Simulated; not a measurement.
Consider the energy change on adding Al3N3 to slab B from Al (fcc) and N2 (gas). Reaction: cell B + 3 Al (fcc) + 3/2 N2 (gas) → cell A. Negative: the products are lower in energy.

Cell A: a stack of composition Mg4Al6N6O4 on the in-plane vectors of MgO (rock salt, Fm-3m) (100), but not a cut of that crystal, 20 atoms, square cell of 3.01 Å (9.0 Å²), symmetry P4mm, 18.4 Å thick under 16 Å of vacuum, so it may be strained; planes from bottom to top: MgO × 4 | AlN × 6, its two faces unlike (dipole correction applied); a model cell, whose AlN planes, like those of B, are stacked as in rock salt and not as in wurtzite, the stable form of bulk AlN; against B it holds Al3N3 more, on a cell with two atoms a plane; spin state with PBE: run without spin, k-point mesh 15×15×1.
```yaml
crystal:
  lattice:
    - [3.00773, 0.00000, 0.00000]
    - [0.00000, 3.00773, 0.00000]
    - [0.00000, 0.00000, 34.29888]
  atoms:
    - { symbol: Mg, position: [0.00000, 0.00000, 0.23374] }
    - { symbol: O, position: [0.50000, 0.50000, 0.23233] }
    - { symbol: Mg, position: [0.50000, 0.50000, 0.29492] }
    - { symbol: O, position: [0.00000, 0.00000, 0.29516] }
    - { symbol: Mg, position: [0.00000, 0.00000, 0.35710] }
    - { symbol: O, position: [0.50000, 0.50000, 0.35702] }
    - { symbol: Mg, position: [0.50000, 0.50000, 0.41906] }
    - { symbol: O, position: [0.00000, 0.00000, 0.41932] }
    - { symbol: Al, position: [0.00000, 0.00000, 0.47964] }
    - { symbol: N, position: [0.50000, 0.50000, 0.47958] }
    - { symbol: Al, position: [0.50000, 0.50000, 0.53705] }
    - { symbol: N, position: [0.00000, 0.00000, 0.53704] }
    - { symbol: Al, position: [0.00000, 0.00000, 0.59454] }
    - { symbol: N, position: [0.50000, 0.50000, 0.59453] }
    - { symbol: Al, position: [0.50000, 0.50000, 0.65197] }
    - { symbol: N, position: [0.00000, 0.00000, 0.65208] }
    - { symbol: Al, position: [0.00000, 0.00000, 0.70978] }
    - { symbol: N, position: [0.50000, 0.50000, 0.70931] }
    - { symbol: Al, position: [0.50000, 0.50000, 0.76605] }
    - { symbol: N, position: [0.00000, 0.00000, 0.76835] }
```

Cell B: a stack of composition Mg4Al3N3O4 built on MgO (rock salt, Fm-3m) (100), with 8 atoms on that crystal's sites, 14 atoms, square cell of 3.01 Å (9.0 Å²), symmetry P4mm, 12.5 Å thick under 16 Å of vacuum, in-plane vectors held at the crystal's, which may strain the added film; planes from bottom to top: MgO × 4 | AlN × 3, its two faces unlike (dipole correction applied); spin state with PBE: run without spin, k-point mesh 15×15×1.
```xyz
14
Lattice="3.0077 0.0000 0.0000 0.0000 3.0077 0.0000 0.0000 0.0000 28.3905" Properties=species:S:1:pos:R:3 pbc="T T T"
Mg     0.0000     0.0000     8.0201
O      1.5039     1.5039     7.9711
Mg     1.5039     1.5039    10.1183
O      0.0000     0.0000    10.1268
Mg     0.0000     0.0000    12.2512
O      1.5039     1.5039    12.2489
Mg     1.5039     1.5039    14.3767
O      0.0000     0.0000    14.3848
Al     0.0000     0.0000    16.4516
N      1.5039     1.5039    16.4533
Al     1.5039     1.5039    18.4317
N      0.0000     0.0000    18.4150
Al     0.0000     0.0000    20.3605
N      1.5039     1.5039    20.4403
```

Reference: Al (fcc, Fm-3m), 1 atom in the cell, k-point mesh 26×26×26 on the run's own vectors. Conventional cell: a = b = c = 4.0416 Å, α = β = γ = 90.00°.

Reference: an isolated N2 molecule (singlet) in a box of 11 × 11 × 13 Å.

Plane-wave PAW calculations with the program, its default PAW set, cutoff 420 eV, 500 eV for r2SCAN. The structures are at rest with PBE, within the held lattices; other levels are single points on them. Neutral cells; Fermi-Dirac smearing of at most 0.10 eV in the solids, energies taken to zero width. The lattices are those relaxed with PBE or held as stated, so at other levels the solids can be strained, which adds to the spread. Larger cells are relaxed from a start prepared with the learned potential CHGNet till forces fall under 0.03 eV/Å, which some starts already meet. A dispersion term (D3(BJ), or D4 for r2SCAN) was computed beside these levels and is taken off wherever the name lacks it. Nuclei at rest; no vibrational terms. The structures are the rest points that the relaxations reached, not proven lowest. No correction for cell size. Cell A has symmetry P4mm and got no random move, so less symmetric positions, which may lie lower, weren't tried. Cell B has symmetry P4mm and got no random move, so less symmetric positions, which may lie lower, weren't tried.

What value does PBE give?

-6.96 eV, for cell B + 3 Al (fcc) + 3/2 N2 (gas) → cell A.

List the value at the remaining levels and say how far they part.


```
Level   value (eV)  less PBE
------  ----------  --------
r2SCAN       -8.42     -1.46
```

The levels span 1.46 eV, from r2SCAN (-8.42) to PBE (-6.96).
